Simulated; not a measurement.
# Cd, response to strain

The parent structure is Cd in the hcp (Mg type) structure (space group P6_3/mmc, No. 194; a = 3.029 Å, c = 5.759 Å; relaxed with 0.1 eV smearing). Axes: x lies along a and z along c of the hexagonal cell.

Strains are applied to the cell and any free atomic positions relax.

Level of theory: plane-wave PAW DFT at the PBE level (unnamed code 420 eV), spin-orbit coupling left out.

Notes on the quantities. energy relative to the base: free energy F; pressure: mean of the normal stresses, compression positive.

```csv
case,energy relative to the base,volume per atom,pressure
base,0 meV/atom,22.89 Å³,0.0 GPa
tensor shear ε_xz = +0.86 %,+0.2 meV/atom,22.88 Å³,0.0 GPa
tensor shear ε_xz = +0.29 %,0.0 meV/atom,22.89 Å³,0.0 GPa
tensor shear ε_xz = +0.57 %,+0.1 meV/atom,22.88 Å³,0.0 GPa
tensor shear ε_xz = +2.00 %,+1.1 meV/atom,22.88 Å³,0.1 GPa
tensor shear ε_xz = +1.14 %,+0.4 meV/atom,22.88 Å³,0.0 GPa
tensor shear ε_xz = +1.43 %,+0.6 meV/atom,22.88 Å³,0.1 GPa
tensor shear ε_xz = +1.71 %,+0.8 meV/atom,22.88 Å³,0.1 GPa
```

Whether these cells are dynamically stable was not tested.
